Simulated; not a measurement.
Structure of molten Si₂₀P₂O₄₅ (periodic cell): The frame is taken from the liquid, at a set temperature of 3000 K (the stretch ran at a mean of 3409 K), run with the CHGNet potential and a short-range wall. O atoms were pushed apart under 1.9 Å during the dynamics, to hinder bonds among them. The volume is set by the preparation, not predicted. It is a model cell: composition and starting density were chosen by hand, and all elements were melted together. The stretch lasted under a few ps.

```xyz
67
Lattice="9.9528 0.0000 0.0000 0.0000 9.9528 0.0000 0.0000 0.0000 9.9528" Properties=species:S:1:pos:R:3 pbc="T T T"
Si     6.7019     6.3920     6.3246
Si     5.7036     3.1731     0.1365
Si     9.7286     3.1525     2.4260
Si     3.5092     0.4351     6.4257
Si     5.3677     0.3894     9.3136
Si     1.1814     5.9517     5.8412
Si     6.9618     3.7298     7.4007
Si     1.3650     1.5494     8.1930
Si     6.2214     4.2242     2.8266
Si     3.7579     0.5440     1.8050
Si     4.7958     2.6332     5.2813
Si     3.8978     5.3929     6.3158
Si     7.4103     7.0182     1.9499
Si     0.7525     0.3001     6.0271
Si     9.7578     3.1070     6.2945
Si     9.0634     7.8636     4.8108
Si     0.8217     3.8649     0.0468
Si     4.4936     7.8410     1.8553
Si     7.1455     8.2582     8.2844
Si     8.4208     5.9912     9.0849
P      1.8424     6.2270     9.0186
P      0.8521     0.5637     2.6760
O      3.6960     3.7053     5.8704
O      3.8543     9.2934     2.7253
O      4.1340     3.4682     9.9267
O      2.7569     1.3185     7.5127
O      2.0201     9.4564     5.7440
O      0.9498     7.2560     5.1513
O      8.3222     7.2940     8.5402
O      3.8786     0.0772     0.1515
O      3.7853     1.9744     2.2931
O      1.2437     2.3150     9.5351
O      0.8973     2.0776     3.0166
O      1.4777     7.5318     9.6832
O      8.1786     2.6119     6.5026
O      0.9279     6.5343     7.4494
O      8.5551     7.6882     3.2183
O      0.4285     1.8455     5.5054
O      5.5621     2.8909     6.9243
O      1.7030     0.2846     1.3963
O      6.3339     8.2489     2.0021
O      6.8358     3.4011     1.5776
O      7.8669     5.4017     7.4029
O      0.2207     0.3504     7.7074
O      5.3813     3.4470     3.9324
O      9.7574     5.5702     9.6177
O      4.7640     9.7075     7.3818
O      5.8730     7.4244     7.3686
O      8.8444     2.8329     0.8282
O      9.4282     0.2112     3.0645
O      4.1034     1.1460     5.1142
O      9.4786     9.3064     5.5149
O      6.5286     5.9307     2.8841
O      3.0935     6.2456     5.3094
O      1.1101     3.8858     1.5714
O      7.5407     7.4181     5.5002
O      3.8132     6.5905     1.4172
O      8.0522     3.4286     3.2973
O      6.9307     3.9318     8.9236
O      3.4045     5.6970     8.0204
O      2.1075     4.8623     9.4222
O      7.6588     6.0401     0.6528
O      5.7010     5.1852     6.0917
O      0.7341     3.0301     7.5908
O      6.4826     1.4265     9.7689
O      6.4705     9.0147     9.4397
O      9.9068     4.4809     5.1565
```

All values below come from PBE (plane waves to 420 eV, PAW). Sampling: the zone centre alone; Fermi-Dirac width 0.1 eV; no spin polarisation.

**Question.** What static pressure (without the ions' kinetic part) does the frame have on this sampling and cutoff?

**Answer.** -1.30 GPa

**Question.** Give the forces on the atoms.

**Answer.** 
| atom | Fx | Fy | Fz |
|---|---|---|---|
| Si1 | 0.56 | 0.57 | 3.64 |
| Si2 | 1.98 | -0.49 | 0.41 |
| Si3 | -4.57 | 0.67 | -3.36 |
| Si4 | 0.61 | -3.62 | 1.49 |
| Si5 | -1.72 | -2.60 | -2.25 |
| Si6 | 1.24 | -4.04 | 2.74 |
| Si7 | 0.95 | -3.37 | -4.86 |
| Si8 | -4.21 | 0.92 | -0.47 |
| Si9 | 5.04 | 0.34 | 0.45 |
| Si10 | -3.16 | 3.54 | -4.07 |
| Si11 | -0.28 | 3.52 | 1.92 |
| Si12 | 0.43 | -4.34 | 4.43 |
| Si13 | 0.02 | -0.88 | 3.73 |
| Si14 | -6.65 | 1.40 | 1.76 |
| Si15 | -0.95 | 0.61 | -2.69 |
| Si16 | 1.35 | 0.99 | -1.44 |
| Si17 | -1.48 | -0.67 | -1.58 |
| Si18 | 3.21 | 4.08 | 2.49 |
| Si19 | -4.14 | 0.16 | -3.68 |
| Si20 | -2.76 | -10.78 | 3.84 |
| P21 | -0.61 | 6.24 | -5.90 |
| P22 | -0.50 | 1.26 | -2.73 |
| O23 | -1.60 | 2.00 | -0.35 |
| O24 | 2.03 | -6.85 | 1.09 |
| O25 | 3.48 | -0.87 | 0.05 |
| O26 | 0.71 | 0.71 | 0.23 |
| O27 | 6.82 | 0.44 | 0.19 |
| O28 | -6.12 | 4.29 | -4.93 |
| O29 | 0.98 | 11.72 | -3.51 |
| O30 | 3.08 | 0.19 | 0.21 |
| O31 | 0.78 | 0.92 | 0.53 |
| O32 | 0.96 | -0.19 | 4.19 |
| O33 | 0.85 | 0.42 | 0.73 |
| O34 | 1.88 | -1.84 | -0.39 |
| O35 | -1.41 | 3.63 | 2.00 |
| O36 | 1.44 | -2.65 | 0.33 |
| O37 | 0.08 | -1.38 | -0.92 |
| O38 | 1.30 | -2.46 | -0.88 |
| O39 | 2.31 | -1.10 | -1.41 |
| O40 | -0.27 | -0.52 | 2.72 |
| O41 | -3.43 | -0.17 | -1.04 |
| O42 | -5.80 | 0.54 | -3.76 |
| O43 | -1.45 | -1.02 | -1.46 |
| O44 | 3.27 | 1.63 | -0.36 |
| O45 | -0.17 | -0.74 | 1.25 |
| O46 | 4.68 | -4.54 | 0.67 |
| O47 | -0.72 | 1.97 | 0.91 |
| O48 | 3.11 | 0.04 | 0.87 |
| O49 | 4.11 | 0.85 | 1.74 |
| O50 | -0.05 | -1.77 | -0.53 |
| O51 | 1.15 | 1.22 | -0.41 |
| O52 | -2.02 | -1.91 | -1.10 |
| O53 | -1.08 | -3.07 | 0.72 |
| O54 | -2.79 | 0.30 | -0.84 |
| O55 | -1.12 | 1.47 | 4.26 |
| O56 | 2.83 | 0.48 | -1.16 |
| O57 | -0.61 | -1.39 | -0.52 |
| O58 | 3.94 | 0.57 | 0.81 |
| O59 | -1.79 | -0.48 | 4.32 |
| O60 | 1.64 | 1.30 | -3.71 |
| O61 | -1.79 | -5.54 | 3.16 |
| O62 | -0.53 | 1.86 | -0.21 |
| O63 | -1.34 | 1.11 | -0.70 |
| O64 | -0.45 | 2.13 | -1.12 |
| O65 | -2.39 | 2.85 | -0.04 |
| O66 | -1.34 | 1.18 | 1.12 |
| O67 | 2.47 | 1.12 | 3.34 |
(forces in eV/Å)
